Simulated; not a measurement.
**Step by step: formation energy of the neutral Ge_Si + V_Si in Si (diamond, Fd-3m)**

Subject: the formation energy of the neutral Ge_Si + V_Si in Si (diamond, Fd-3m). Reaction: Ge (diamond) + 214 Si (diamond) → cell A.

A: a supercell of 216 sites of Si (diamond, Fd-3m) with one empty Si site amid 3 Si and the Ge; Ge on a Si site (3 Si at 2.44–2.56 Å); the closest two of these centres are 2.0 Å apart; spin state with PBE: run without spin.

The program with PAW potentials; structures come from PBE relaxations, nuclei static, no net charge. The program runs with its PAW set soft_1. Other levels take these structures. The lattices are those relaxed with PBE, so at other levels the solids can be strained, which adds to the spread. Larger cells are relaxed from a start prepared with the learned potential CHGNet till forces fall under 0.03 eV/Å, which some starts already meet. A dispersion term (D3(BJ), or D4 for r2SCAN) was computed beside these levels and is taken off wherever the name lacks it. Space groups of crystals are read within 0.01 Å. The supercells are run at a single k-point; mesh and cell size may move defect energies by 0.1 eV or more. Cell A has symmetry Cm within 0.02 Å and got no random move, so less symmetric positions, which may lie lower, weren't tried.

Total energies of the cells in eV, at zero smearing width. They compare only within one column; the weights balance every element.

```json
[
 {"cell": "A: Si:Ge_Si + V_Si", "atoms": "215", "weight": "+1", "r2SCAN": "-141056.16364", "PBEsol": "-137246.10915"},
 {"cell": "Ge (diamond)", "atoms": "2", "weight": "−1/2", "r2SCAN": "-8605.80752", "PBEsol": "-8506.98482"},
 {"cell": "Si (diamond)", "atoms": "216", "weight": "−107/108", "r2SCAN": "-138035.19924", "PBEsol": "-134238.88259"}
]
```

r2SCAN: (-141056.16364) − 1/2 × (-8605.80752) − 107/108 × (-138035.19924) = 3.836 eV.

PBEsol: (-137246.10915) − 1/2 × (-8506.98482) − 107/108 × (-134238.88259) = 3.313 eV.
